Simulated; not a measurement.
A frame of ab initio MD of amorphous Si37O77 on silicon (111) on the last leg of its preparation, 1026 fs into this leg, kinetic temperature 1115 K, at a set volume with 24 of the 72 crystal atoms held (the middle double layer, Si25 to Si48). The leg lasts 1.0 ps and starts with fresh velocities, so the frame isn't in equilibrium. It is a model cell: composition and starting density were chosen by hand.

```yaml
crystal:
  lattice:
    - [11.60360, 0.00000, 0.00000]
    - [0.00000, 13.39870, 0.00000]
    - [0.00000, 0.00000, 20.36341]
  atoms:
    - { symbol: Si, position: [0.12708, 0.06334, 0.00268] }
    - { symbol: Si, position: [0.99507, 0.33637, 0.00956] }
    - { symbol: Si, position: [0.17773, 0.56233, 0.01893] }
    - { symbol: Si, position: [0.98271, 0.82090, 0.01628] }
    - { symbol: Si, position: [0.46793, 0.05985, 0.01707] }
    - { symbol: Si, position: [0.34629, 0.31584, 0.00932] }
    - { symbol: Si, position: [0.47611, 0.59108, 0.99832] }
    - { symbol: Si, position: [0.31511, 0.82421, 0.01282] }
    - { symbol: Si, position: [0.82052, 0.08844, 0.01395] }
    - { symbol: Si, position: [0.67343, 0.33605, 0.01419] }
    - { symbol: Si, position: [0.83947, 0.56990, 0.02512] }
    - { symbol: Si, position: [0.65205, 0.82227, 0.01258] }
    - { symbol: Si, position: [0.96131, 0.00186, 0.05754] }
    - { symbol: Si, position: [0.17098, 0.23373, 0.03656] }
    - { symbol: Si, position: [0.02013, 0.47674, 0.06101] }
    - { symbol: Si, position: [0.13292, 0.73360, 0.05474] }
    - { symbol: Si, position: [0.30970, 0.98962, 0.05224] }
    - { symbol: Si, position: [0.52143, 0.23107, 0.04791] }
    - { symbol: Si, position: [0.33340, 0.47318, 0.04236] }
    - { symbol: Si, position: [0.49633, 0.74952, 0.05383] }
    - { symbol: Si, position: [0.65389, 0.98379, 0.06029] }
    - { symbol: Si, position: [0.83725, 0.24503, 0.06044] }
    - { symbol: Si, position: [0.65964, 0.51156, 0.04609] }
    - { symbol: Si, position: [0.81475, 0.73924, 0.05297] }
    - { symbol: Si, position: [0.00000, 0.00000, 0.16981] }
    - { symbol: Si, position: [0.16667, 0.25002, 0.16981] }
    - { symbol: Si, position: [0.00000, 0.49997, 0.16981] }
    - { symbol: Si, position: [0.16667, 0.75000, 0.16981] }
    - { symbol: Si, position: [0.33334, 0.00000, 0.16981] }
    - { symbol: Si, position: [0.50002, 0.25002, 0.16981] }
    - { symbol: Si, position: [0.33334, 0.49997, 0.16981] }
    - { symbol: Si, position: [0.50002, 0.75000, 0.16981] }
    - { symbol: Si, position: [0.66669, 0.00000, 0.16981] }
    - { symbol: Si, position: [0.83336, 0.25002, 0.16981] }
    - { symbol: Si, position: [0.66669, 0.49997, 0.16981] }
    - { symbol: Si, position: [0.83336, 0.75000, 0.16981] }
    - { symbol: Si, position: [0.00000, 0.16666, 0.20861] }
    - { symbol: Si, position: [0.16667, 0.41668, 0.20861] }
    - { symbol: Si, position: [0.00000, 0.66663, 0.20861] }
    - { symbol: Si, position: [0.16667, 0.91666, 0.20861] }
    - { symbol: Si, position: [0.33334, 0.16666, 0.20861] }
    - { symbol: Si, position: [0.50002, 0.41668, 0.20861] }
    - { symbol: Si, position: [0.33334, 0.66663, 0.20861] }
    - { symbol: Si, position: [0.50002, 0.91666, 0.20861] }
    - { symbol: Si, position: [0.66669, 0.16666, 0.20861] }
    - { symbol: Si, position: [0.83336, 0.41668, 0.20861] }
    - { symbol: Si, position: [0.66669, 0.66663, 0.20861] }
    - { symbol: Si, position: [0.83336, 0.91666, 0.20861] }
    - { symbol: Si, position: [0.99634, 0.16254, 0.32632] }
    - { symbol: Si, position: [0.18339, 0.39155, 0.33141] }
    - { symbol: Si, position: [0.96707, 0.69198, 0.31992] }
    - { symbol: Si, position: [0.14831, 0.93598, 0.32130] }
    - { symbol: Si, position: [0.36369, 0.16112, 0.32491] }
    - { symbol: Si, position: [0.52422, 0.40134, 0.34253] }
    - { symbol: Si, position: [0.35093, 0.68325, 0.32261] }
    - { symbol: Si, position: [0.49504, 0.91536, 0.32654] }
    - { symbol: Si, position: [0.68051, 0.17675, 0.33605] }
    - { symbol: Si, position: [0.78102, 0.39867, 0.31577] }
    - { symbol: Si, position: [0.66894, 0.66332, 0.33969] }
    - { symbol: Si, position: [0.80158, 0.90081, 0.32728] }
    - { symbol: Si, position: [0.18017, 0.10880, 0.35776] }
    - { symbol: Si, position: [0.00244, 0.33098, 0.36017] }
    - { symbol: Si, position: [0.20976, 0.56739, 0.37204] }
    - { symbol: Si, position: [0.98456, 0.83708, 0.37119] }
    - { symbol: Si, position: [0.52426, 0.06969, 0.37251] }
    - { symbol: Si, position: [0.34971, 0.32529, 0.36474] }
    - { symbol: Si, position: [0.52582, 0.57104, 0.37456] }
    - { symbol: Si, position: [0.33340, 0.83971, 0.36376] }
    - { symbol: Si, position: [0.81010, 0.06422, 0.36359] }
    - { symbol: Si, position: [0.63798, 0.31228, 0.43729] }
    - { symbol: Si, position: [0.82406, 0.56989, 0.36206] }
    - { symbol: Si, position: [0.65252, 0.84223, 0.37809] }
    - { symbol: Si, position: [0.19960, 0.65899, 0.74089] }
    - { symbol: Si, position: [0.81742, 0.39259, 0.70202] }
    - { symbol: Si, position: [0.07334, 0.86138, 0.76863] }
    - { symbol: Si, position: [0.02925, 0.47477, 0.53807] }
    - { symbol: Si, position: [0.69794, 0.19373, 0.66760] }
    - { symbol: Si, position: [0.22197, 0.07792, 0.46776] }
    - { symbol: Si, position: [0.36621, 0.48611, 0.47515] }
    - { symbol: Si, position: [0.17086, 0.55677, 0.87845] }
    - { symbol: Si, position: [0.06584, 0.80905, 0.51877] }
    - { symbol: Si, position: [0.78593, 0.51053, 0.82819] }
    - { symbol: Si, position: [0.91949, 0.48127, 0.89585] }
    - { symbol: Si, position: [0.45554, 0.83151, 0.65011] }
    - { symbol: Si, position: [0.39238, 0.82406, 0.79199] }
    - { symbol: Si, position: [0.44793, 0.61160, 0.69923] }
    - { symbol: Si, position: [0.57578, 0.25481, 0.74672] }
    - { symbol: Si, position: [0.25788, 0.40942, 0.59364] }
    - { symbol: Si, position: [0.20580, 0.17836, 0.66509] }
    - { symbol: Si, position: [0.06927, 0.49272, 0.66905] }
    - { symbol: Si, position: [0.57962, 0.25276, 0.89125] }
    - { symbol: Si, position: [0.48158, 0.90373, 0.90909] }
    - { symbol: Si, position: [0.14225, 0.07114, 0.78761] }
    - { symbol: Si, position: [0.95647, 0.05306, 0.88366] }
    - { symbol: Si, position: [0.89708, 0.31750, 0.49629] }
    - { symbol: Si, position: [0.58622, 0.42866, 0.64515] }
    - { symbol: Si, position: [0.32409, 0.86558, 0.51508] }
    - { symbol: Si, position: [0.56346, 0.25872, 0.53622] }
    - { symbol: Si, position: [0.36956, 0.20816, 0.55396] }
    - { symbol: Si, position: [0.51951, 0.55721, 0.84946] }
    - { symbol: Si, position: [0.67426, 0.97565, 0.47460] }
    - { symbol: Si, position: [0.00393, 0.58983, 0.46208] }
    - { symbol: Si, position: [0.01719, 0.12521, 0.57060] }
    - { symbol: Si, position: [0.34627, 0.37548, 0.89429] }
    - { symbol: Si, position: [0.79172, 0.72519, 0.77173] }
    - { symbol: Si, position: [0.33100, 0.19671, 0.78437] }
    - { symbol: Si, position: [0.69768, 0.97153, 0.62985] }
    - { symbol: Si, position: [0.94539, 0.91671, 0.63662] }
    - { symbol: Si, position: [0.91801, 0.83174, 0.86650] }
    - { symbol: O, position: [0.28470, 0.29120, 0.58125] }
    - { symbol: O, position: [0.94652, 0.22120, 0.53641] }
    - { symbol: O, position: [0.46518, 0.91539, 0.82427] }
    - { symbol: O, position: [0.03273, 0.54525, 0.86518] }
    - { symbol: O, position: [0.26708, 0.97437, 0.48987] }
    - { symbol: O, position: [0.68488, 0.32033, 0.93392] }
    - { symbol: O, position: [0.90805, 0.41581, 0.54587] }
    - { symbol: O, position: [0.26081, 0.09884, 0.81767] }
    - { symbol: O, position: [0.09372, 0.09376, 0.50794] }
    - { symbol: O, position: [0.24696, 0.53483, 0.44810] }
    - { symbol: O, position: [0.98295, 0.90250, 0.71533] }
    - { symbol: O, position: [0.12503, 0.94893, 0.80526] }
    - { symbol: O, position: [0.52069, 0.52877, 0.65152] }
    - { symbol: O, position: [0.00521, 0.83979, 0.58564] }
    - { symbol: O, position: [0.37326, 0.83267, 0.44325] }
    - { symbol: O, position: [0.22734, 0.24697, 0.72855] }
    - { symbol: O, position: [0.31161, 0.64126, 0.69109] }
    - { symbol: O, position: [0.40635, 0.85980, 0.57759] }
    - { symbol: O, position: [0.82683, 0.27082, 0.68452] }
    - { symbol: O, position: [0.94800, 0.43174, 0.70859] }
    - { symbol: O, position: [0.36010, 0.46739, 0.55940] }
    - { symbol: O, position: [0.18567, 0.61450, 0.94658] }
    - { symbol: O, position: [0.83925, 0.07004, 0.92564] }
    - { symbol: O, position: [0.20162, 0.80238, 0.54241] }
    - { symbol: O, position: [0.63398, 0.85369, 0.45998] }
    - { symbol: O, position: [0.99491, 0.33548, 0.44165] }
    - { symbol: O, position: [0.53695, 0.35044, 0.70481] }
    - { symbol: O, position: [0.45342, 0.43976, 0.86098] }
    - { symbol: O, position: [0.31932, 0.13715, 0.62541] }
    - { symbol: O, position: [0.93950, 0.79243, 0.94262] }
    - { symbol: O, position: [0.77225, 0.30260, 0.46704] }
    - { symbol: O, position: [0.75241, 0.43099, 0.76777] }
    - { symbol: O, position: [0.64008, 0.19570, 0.59126] }
    - { symbol: O, position: [0.58230, 0.90488, 0.65323] }
    - { symbol: O, position: [0.01956, 0.12564, 0.82839] }
    - { symbol: O, position: [0.45531, 0.16495, 0.75521] }
    - { symbol: O, position: [0.23094, 0.43818, 0.87489] }
    - { symbol: O, position: [0.72557, 0.08011, 0.67778] }
    - { symbol: O, position: [0.49241, 0.71015, 0.65980] }
    - { symbol: O, position: [0.07928, 0.61512, 0.39054] }
    - { symbol: O, position: [0.36134, 0.37223, 0.43891] }
    - { symbol: O, position: [0.87280, 0.55051, 0.43665] }
    - { symbol: O, position: [0.38366, 0.87801, 0.71536] }
    - { symbol: O, position: [0.79545, 0.01516, 0.44069] }
    - { symbol: O, position: [0.47802, 0.61013, 0.77958] }
    - { symbol: O, position: [0.63815, 0.27221, 0.81456] }
    - { symbol: O, position: [0.56017, 0.04000, 0.44435] }
    - { symbol: O, position: [0.02739, 0.69845, 0.49655] }
    - { symbol: O, position: [0.45744, 0.60475, 0.92024] }
    - { symbol: O, position: [0.20423, 0.44271, 0.66492] }
    - { symbol: O, position: [0.04483, 0.55805, 0.60344] }
    - { symbol: O, position: [0.85860, 0.55771, 0.94357] }
    - { symbol: O, position: [0.13636, 0.40367, 0.54347] }
    - { symbol: O, position: [0.15467, 0.07035, 0.70753] }
    - { symbol: O, position: [0.01649, 0.78992, 0.82233] }
    - { symbol: O, position: [0.68945, 0.01116, 0.55175] }
    - { symbol: O, position: [0.01146, 0.87445, 0.45459] }
    - { symbol: O, position: [0.32764, 0.28079, 0.84307] }
    - { symbol: O, position: [0.15768, 0.77136, 0.73038] }
    - { symbol: O, position: [0.95534, 0.37737, 0.92890] }
    - { symbol: O, position: [0.66839, 0.54289, 0.86605] }
    - { symbol: O, position: [0.82745, 0.61858, 0.79620] }
    - { symbol: O, position: [0.96274, 0.01599, 0.59268] }
    - { symbol: O, position: [0.89627, 0.95479, 0.84821] }
    - { symbol: O, position: [0.72362, 0.43296, 0.64267] }
    - { symbol: O, position: [0.32476, 0.16127, 0.48076] }
    - { symbol: O, position: [0.79825, 0.90066, 0.63352] }
    - { symbol: O, position: [0.48377, 0.01810, 0.94181] }
    - { symbol: O, position: [0.06443, 0.04800, 0.93059] }
    - { symbol: O, position: [0.79634, 0.77990, 0.84888] }
    - { symbol: O, position: [0.55193, 0.37631, 0.57121] }
    - { symbol: O, position: [0.60968, 0.83901, 0.93221] }
    - { symbol: O, position: [0.37516, 0.83033, 0.93687] }
    - { symbol: O, position: [0.08904, 0.59142, 0.71943] }
    - { symbol: O, position: [0.08200, 0.19179, 0.62140] }
    - { symbol: O, position: [0.22416, 0.63596, 0.82042] }
    - { symbol: O, position: [0.48268, 0.54396, 0.45422] }
```

Level of theory: PBE, scalar-relativistic without spin-orbit coupling (plane waves to 420 eV, PAW). Sampling: the zone centre alone; Fermi-Dirac width 0.1 eV; no spin polarisation.

Q: List the forces that the calculation returns.

A: 
```json
[
 {"atom": "Si1", "Fx": "0.22", "Fy": "0.42", "Fz": "1.76"},
 {"atom": "Si2", "Fx": "-0.30", "Fy": "-1.85", "Fz": "-1.56"},
 {"atom": "Si3", "Fx": "-1.29", "Fy": "1.42", "Fz": "1.57"},
 {"atom": "Si4", "Fx": "-1.98", "Fy": "1.14", "Fz": "1.30"},
 {"atom": "Si5", "Fx": "2.99", "Fy": "0.81", "Fz": "0.83"},
 {"atom": "Si6", "Fx": "0.61", "Fy": "-1.00", "Fz": "-1.08"},
 {"atom": "Si7", "Fx": "1.08", "Fy": "-0.67", "Fz": "2.50"},
 {"atom": "Si8", "Fx": "0.82", "Fy": "-0.46", "Fz": "1.03"},
 {"atom": "Si9", "Fx": "-1.99", "Fy": "-0.63", "Fz": "-2.26"},
 {"atom": "Si10", "Fx": "0.54", "Fy": "-0.05", "Fz": "0.99"},
 {"atom": "Si11", "Fx": "1.09", "Fy": "0.03", "Fz": "-0.41"},
 {"atom": "Si12", "Fx": "0.00", "Fy": "1.10", "Fz": "-1.18"},
 {"atom": "Si13", "Fx": "2.69", "Fy": "-1.86", "Fz": "0.42"},
 {"atom": "Si14", "Fx": "-0.98", "Fy": "0.31", "Fz": "0.17"},
 {"atom": "Si15", "Fx": "-1.27", "Fy": "2.40", "Fz": "-0.02"},
 {"atom": "Si16", "Fx": "2.95", "Fy": "-0.41", "Fz": "0.33"},
 {"atom": "Si17", "Fx": "-2.31", "Fy": "-0.48", "Fz": "0.35"},
 {"atom": "Si18", "Fx": "-1.58", "Fy": "0.10", "Fz": "0.28"},
 {"atom": "Si19", "Fx": "1.32", "Fy": "1.84", "Fz": "1.97"},
 {"atom": "Si20", "Fx": "-2.27", "Fy": "-0.91", "Fz": "0.79"},
 {"atom": "Si21", "Fx": "-0.31", "Fy": "1.16", "Fz": "-1.70"},
 {"atom": "Si22", "Fx": "-0.13", "Fy": "1.11", "Fz": "-2.09"},
 {"atom": "Si23", "Fx": "-1.25", "Fy": "-1.05", "Fz": "0.47"},
 {"atom": "Si24", "Fx": "0.99", "Fy": "-0.15", "Fz": "0.55"},
 {"atom": "Si25", "Fx": "-0.27", "Fy": "0.00", "Fz": "0.44"},
 {"atom": "Si26", "Fx": "-0.14", "Fy": "-0.15", "Fz": "-1.03"},
 {"atom": "Si27", "Fx": "0.26", "Fy": "-0.43", "Fz": "1.45"},
 {"atom": "Si28", "Fx": "-0.21", "Fy": "0.30", "Fz": "-0.03"},
 {"atom": "Si29", "Fx": "-0.43", "Fy": "-0.08", "Fz": "-0.15"},
 {"atom": "Si30", "Fx": "0.12", "Fy": "-0.23", "Fz": "-0.85"},
 {"atom": "Si31", "Fx": "0.08", "Fy": "-0.41", "Fz": "-0.75"},
 {"atom": "Si32", "Fx": "0.02", "Fy": "-0.22", "Fz": "-0.07"},
 {"atom": "Si33", "Fx": "0.14", "Fy": "-0.16", "Fz": "1.13"},
 {"atom": "Si34", "Fx": "0.09", "Fy": "-0.11", "Fz": "1.18"},
 {"atom": "Si35", "Fx": "-0.36", "Fy": "0.01", "Fz": "-1.03"},
 {"atom": "Si36", "Fx": "-0.64", "Fy": "0.07", "Fz": "-0.11"},
 {"atom": "Si37", "Fx": "-0.11", "Fy": "-0.06", "Fz": "0.28"},
 {"atom": "Si38", "Fx": "0.23", "Fy": "-0.26", "Fz": "0.87"},
 {"atom": "Si39", "Fx": "0.28", "Fy": "0.38", "Fz": "-0.46"},
 {"atom": "Si40", "Fx": "-0.03", "Fy": "-0.04", "Fz": "-0.32"},
 {"atom": "Si41", "Fx": "0.61", "Fy": "0.11", "Fz": "-0.09"},
 {"atom": "Si42", "Fx": "0.47", "Fy": "-0.09", "Fz": "0.95"},
 {"atom": "Si43", "Fx": "0.12", "Fy": "0.09", "Fz": "-0.38"},
 {"atom": "Si44", "Fx": "0.17", "Fy": "-0.04", "Fz": "0.15"},
 {"atom": "Si45", "Fx": "0.03", "Fy": "0.32", "Fz": "0.99"},
 {"atom": "Si46", "Fx": "-0.08", "Fy": "0.10", "Fz": "-0.72"},
 {"atom": "Si47", "Fx": "0.04", "Fy": "-0.12", "Fz": "1.15"},
 {"atom": "Si48", "Fx": "-0.29", "Fy": "-0.48", "Fz": "0.53"},
 {"atom": "Si49", "Fx": "-0.44", "Fy": "-0.20", "Fz": "0.20"},
 {"atom": "Si50", "Fx": "-1.03", "Fy": "2.33", "Fz": "-2.16"},
 {"atom": "Si51", "Fx": "-0.53", "Fy": "-2.38", "Fz": "0.60"},
 {"atom": "Si52", "Fx": "0.67", "Fy": "-0.77", "Fz": "1.24"},
 {"atom": "Si53", "Fx": "-0.63", "Fy": "0.02", "Fz": "0.53"},
 {"atom": "Si54", "Fx": "1.39", "Fy": "0.69", "Fz": "-1.76"},
 {"atom": "Si55", "Fx": "-0.13", "Fy": "-2.53", "Fz": "0.65"},
 {"atom": "Si56", "Fx": "0.42", "Fy": "0.22", "Fz": "-1.32"},
 {"atom": "Si57", "Fx": "-2.04", "Fy": "1.08", "Fz": "-0.47"},
 {"atom": "Si58", "Fx": "1.06", "Fy": "0.51", "Fz": "1.04"},
 {"atom": "Si59", "Fx": "0.26", "Fy": "2.42", "Fz": "-0.73"},
 {"atom": "Si60", "Fx": "3.21", "Fy": "0.84", "Fz": "-1.71"},
 {"atom": "Si61", "Fx": "-0.12", "Fy": "-1.63", "Fz": "-0.01"},
 {"atom": "Si62", "Fx": "-1.51", "Fy": "-0.39", "Fz": "-0.36"},
 {"atom": "Si63", "Fx": "0.47", "Fy": "-0.74", "Fz": "-0.84"},
 {"atom": "Si64", "Fx": "0.88", "Fy": "3.32", "Fz": "1.43"},
 {"atom": "Si65", "Fx": "-0.31", "Fy": "1.30", "Fz": "-3.94"},
 {"atom": "Si66", "Fx": "1.25", "Fy": "-0.68", "Fz": "-0.48"},
 {"atom": "Si67", "Fx": "-3.02", "Fy": "-1.05", "Fz": "0.10"},
 {"atom": "Si68", "Fx": "-1.26", "Fy": "0.86", "Fz": "0.09"},
 {"atom": "Si69", "Fx": "2.31", "Fy": "-0.61", "Fz": "0.13"},
 {"atom": "Si70", "Fx": "0.41", "Fy": "-1.10", "Fz": "-2.00"},
 {"atom": "Si71", "Fx": "0.79", "Fy": "-0.44", "Fz": "-1.89"},
 {"atom": "Si72", "Fx": "-2.12", "Fy": "-3.18", "Fz": "-0.39"},
 {"atom": "Si73", "Fx": "-0.76", "Fy": "-0.79", "Fz": "0.96"},
 {"atom": "Si74", "Fx": "-0.72", "Fy": "-1.21", "Fz": "-1.74"},
 {"atom": "Si75", "Fx": "0.75", "Fy": "-4.76", "Fz": "-3.81"},
 {"atom": "Si76", "Fx": "-0.41", "Fy": "1.96", "Fz": "1.25"},
 {"atom": "Si77", "Fx": "1.10", "Fy": "2.18", "Fz": "-0.20"},
 {"atom": "Si78", "Fx": "-3.34", "Fy": "2.26", "Fz": "0.04"},
 {"atom": "Si79", "Fx": "-0.14", "Fy": "-1.87", "Fz": "1.05"},
 {"atom": "Si80", "Fx": "0.17", "Fy": "-0.92", "Fz": "-3.52"},
 {"atom": "Si81", "Fx": "-0.10", "Fy": "0.05", "Fz": "-0.90"},
 {"atom": "Si82", "Fx": "-1.68", "Fy": "0.30", "Fz": "-3.44"},
 {"atom": "Si83", "Fx": "3.57", "Fy": "-0.11", "Fz": "-0.16"},
 {"atom": "Si84", "Fx": "2.83", "Fy": "1.67", "Fz": "2.01"},
 {"atom": "Si85", "Fx": "-0.75", "Fy": "0.05", "Fz": "-1.73"},
 {"atom": "Si86", "Fx": "0.74", "Fy": "0.96", "Fz": "-1.16"},
 {"atom": "Si87", "Fx": "-1.46", "Fy": "-3.04", "Fz": "-2.19"},
 {"atom": "Si88", "Fx": "-3.40", "Fy": "-1.60", "Fz": "-1.73"},
 {"atom": "Si89", "Fx": "-2.19", "Fy": "-3.64", "Fz": "-0.74"},
 {"atom": "Si90", "Fx": "-0.97", "Fy": "2.08", "Fz": "3.88"},
 {"atom": "Si91", "Fx": "1.82", "Fy": "0.98", "Fz": "0.27"},
 {"atom": "Si92", "Fx": "1.46", "Fy": "-0.65", "Fz": "-0.31"},
 {"atom": "Si93", "Fx": "-4.33", "Fy": "-1.45", "Fz": "-0.61"},
 {"atom": "Si94", "Fx": "-1.36", "Fy": "-0.02", "Fz": "-2.06"},
 {"atom": "Si95", "Fx": "1.32", "Fy": "-1.27", "Fz": "2.42"},
 {"atom": "Si96", "Fx": "-0.05", "Fy": "-4.14", "Fz": "-1.63"},
 {"atom": "Si97", "Fx": "-3.71", "Fy": "0.07", "Fz": "-0.66"},
 {"atom": "Si98", "Fx": "-0.64", "Fy": "1.17", "Fz": "2.90"},
 {"atom": "Si99", "Fx": "-0.05", "Fy": "-2.89", "Fz": "0.67"},
 {"atom": "Si100", "Fx": "0.11", "Fy": "-2.47", "Fz": "2.66"},
 {"atom": "Si101", "Fx": "-0.59", "Fy": "0.72", "Fz": "1.85"},
 {"atom": "Si102", "Fx": "-0.21", "Fy": "1.46", "Fz": "-0.93"},
 {"atom": "Si103", "Fx": "-1.26", "Fy": "0.19", "Fz": "-2.63"},
 {"atom": "Si104", "Fx": "-0.06", "Fy": "-0.68", "Fz": "-1.05"},
 {"atom": "Si105", "Fx": "-0.83", "Fy": "2.34", "Fz": "0.19"},
 {"atom": "Si106", "Fx": "-1.94", "Fy": "1.09", "Fz": "0.90"},
 {"atom": "Si107", "Fx": "-4.75", "Fy": "3.02", "Fz": "0.23"},
 {"atom": "Si108", "Fx": "-1.70", "Fy": "-0.73", "Fz": "0.08"},
 {"atom": "Si109", "Fx": "-3.43", "Fy": "1.66", "Fz": "1.92"},
 {"atom": "O110", "Fx": "-0.85", "Fy": "2.86", "Fz": "1.11"},
 {"atom": "O111", "Fx": "-1.89", "Fy": "-0.81", "Fz": "0.05"},
 {"atom": "O112", "Fx": "1.16", "Fy": "0.54", "Fz": "3.72"},
 {"atom": "O113", "Fx": "0.04", "Fy": "-1.13", "Fz": "0.41"},
 {"atom": "O114", "Fx": "1.72", "Fy": "-2.83", "Fz": "1.67"},
 {"atom": "O115", "Fx": "-1.04", "Fy": "-0.60", "Fz": "-1.34"},
 {"atom": "O116", "Fx": "-0.49", "Fy": "-0.69", "Fz": "-0.25"},
 {"atom": "O117", "Fx": "3.02", "Fy": "1.90", "Fz": "0.84"},
 {"atom": "O118", "Fx": "2.57", "Fy": "-0.45", "Fz": "-1.20"},
 {"atom": "O119", "Fx": "0.57", "Fy": "0.88", "Fz": "0.74"},
 {"atom": "O120", "Fx": "-0.93", "Fy": "0.44", "Fz": "-2.79"},
 {"atom": "O121", "Fx": "2.52", "Fy": "3.70", "Fz": "1.75"},
 {"atom": "O122", "Fx": "-2.56", "Fy": "3.02", "Fz": "2.14"},
 {"atom": "O123", "Fx": "-0.84", "Fy": "-0.40", "Fz": "1.44"},
 {"atom": "O124", "Fx": "0.02", "Fy": "-0.94", "Fz": "0.79"},
 {"atom": "O125", "Fx": "2.11", "Fy": "0.18", "Fz": "1.23"},
 {"atom": "O126", "Fx": "-0.54", "Fy": "-1.52", "Fz": "1.03"},
 {"atom": "O127", "Fx": "0.23", "Fy": "-0.15", "Fz": "-0.11"},
 {"atom": "O128", "Fx": "-2.40", "Fy": "-0.72", "Fz": "-0.23"},
 {"atom": "O129", "Fx": "3.47", "Fy": "1.58", "Fz": "-2.15"},
 {"atom": "O130", "Fx": "0.19", "Fy": "2.06", "Fz": "-2.53"},
 {"atom": "O131", "Fx": "0.49", "Fy": "0.13", "Fz": "-0.58"},
 {"atom": "O132", "Fx": "-0.87", "Fy": "2.24", "Fz": "3.30"},
 {"atom": "O133", "Fx": "1.71", "Fy": "1.12", "Fz": "-1.87"},
 {"atom": "O134", "Fx": "1.55", "Fy": "2.03", "Fz": "0.06"},
 {"atom": "O135", "Fx": "0.46", "Fy": "0.56", "Fz": "-1.18"},
 {"atom": "O136", "Fx": "-0.70", "Fy": "2.03", "Fz": "-0.66"},
 {"atom": "O137", "Fx": "1.77", "Fy": "1.43", "Fz": "-0.62"},
 {"atom": "O138", "Fx": "0.94", "Fy": "-0.24", "Fz": "-1.79"},
 {"atom": "O139", "Fx": "0.69", "Fy": "1.12", "Fz": "-1.70"},
 {"atom": "O140", "Fx": "-1.17", "Fy": "0.45", "Fz": "-0.43"},
 {"atom": "O141", "Fx": "0.08", "Fy": "0.44", "Fz": "0.78"},
 {"atom": "O142", "Fx": "0.59", "Fy": "0.75", "Fz": "0.42"},
 {"atom": "O143", "Fx": "-0.66", "Fy": "-0.19", "Fz": "-0.56"},
 {"atom": "O144", "Fx": "1.25", "Fy": "-0.90", "Fz": "-1.95"},
 {"atom": "O145", "Fx": "1.31", "Fy": "2.33", "Fz": "0.18"},
 {"atom": "O146", "Fx": "-1.54", "Fy": "2.93", "Fz": "0.78"},
 {"atom": "O147", "Fx": "0.23", "Fy": "-4.26", "Fz": "-1.14"},
 {"atom": "O148", "Fx": "0.61", "Fy": "2.58", "Fz": "-0.35"},
 {"atom": "O149", "Fx": "-0.63", "Fy": "-0.18", "Fz": "-0.50"},
 {"atom": "O150", "Fx": "0.10", "Fy": "0.58", "Fz": "2.61"},
 {"atom": "O151", "Fx": "0.88", "Fy": "1.05", "Fz": "1.08"},
 {"atom": "O152", "Fx": "0.69", "Fy": "-1.49", "Fz": "-1.34"},
 {"atom": "O153", "Fx": "-0.65", "Fy": "0.36", "Fz": "0.18"},
 {"atom": "O154", "Fx": "0.97", "Fy": "-1.17", "Fz": "0.41"},
 {"atom": "O155", "Fx": "-0.45", "Fy": "-0.16", "Fz": "2.53"},
 {"atom": "O156", "Fx": "1.06", "Fy": "-0.63", "Fz": "3.62"},
 {"atom": "O157", "Fx": "-0.90", "Fy": "-1.66", "Fz": "-0.13"},
 {"atom": "O158", "Fx": "1.27", "Fy": "0.35", "Fz": "-3.11"},
 {"atom": "O159", "Fx": "-0.57", "Fy": "-0.47", "Fz": "-0.40"},
 {"atom": "O160", "Fx": "-0.95", "Fy": "-2.27", "Fz": "-1.51"},
 {"atom": "O161", "Fx": "-0.68", "Fy": "1.54", "Fz": "2.21"},
 {"atom": "O162", "Fx": "2.57", "Fy": "-0.42", "Fz": "0.94"},
 {"atom": "O163", "Fx": "0.12", "Fy": "1.30", "Fz": "-0.11"},
 {"atom": "O164", "Fx": "1.05", "Fy": "-1.41", "Fz": "-0.43"},
 {"atom": "O165", "Fx": "-0.70", "Fy": "-1.18", "Fz": "-0.37"},
 {"atom": "O166", "Fx": "0.46", "Fy": "-1.05", "Fz": "-1.03"},
 {"atom": "O167", "Fx": "0.70", "Fy": "-0.76", "Fz": "-0.43"},
 {"atom": "O168", "Fx": "-0.66", "Fy": "2.86", "Fz": "0.57"},
 {"atom": "O169", "Fx": "0.92", "Fy": "-1.75", "Fz": "2.05"},
 {"atom": "O170", "Fx": "-4.68", "Fy": "0.34", "Fz": "-0.54"},
 {"atom": "O171", "Fx": "0.48", "Fy": "-3.09", "Fz": "-0.05"},
 {"atom": "O172", "Fx": "0.07", "Fy": "2.58", "Fz": "0.83"},
 {"atom": "O173", "Fx": "1.80", "Fy": "-2.13", "Fz": "0.47"},
 {"atom": "O174", "Fx": "1.66", "Fy": "0.30", "Fz": "1.13"},
 {"atom": "O175", "Fx": "0.09", "Fy": "0.43", "Fz": "1.77"},
 {"atom": "O176", "Fx": "6.03", "Fy": "-2.77", "Fz": "1.01"},
 {"atom": "O177", "Fx": "-0.09", "Fy": "-1.17", "Fz": "-1.96"},
 {"atom": "O178", "Fx": "2.47", "Fy": "-0.91", "Fz": "1.65"},
 {"atom": "O179", "Fx": "-0.24", "Fy": "-0.04", "Fz": "-1.34"},
 {"atom": "O180", "Fx": "0.52", "Fy": "-0.43", "Fz": "0.64"},
 {"atom": "O181", "Fx": "-1.54", "Fy": "1.36", "Fz": "-0.11"},
 {"atom": "O182", "Fx": "-0.10", "Fy": "1.03", "Fz": "-0.63"},
 {"atom": "O183", "Fx": "0.18", "Fy": "-1.86", "Fz": "-0.36"},
 {"atom": "O184", "Fx": "3.16", "Fy": "1.26", "Fz": "3.10"},
 {"atom": "O185", "Fx": "-0.21", "Fy": "-1.44", "Fz": "0.36"},
 {"atom": "O186", "Fx": "0.23", "Fy": "0.90", "Fz": "0.02"}
]
```
(forces in eV/Å)
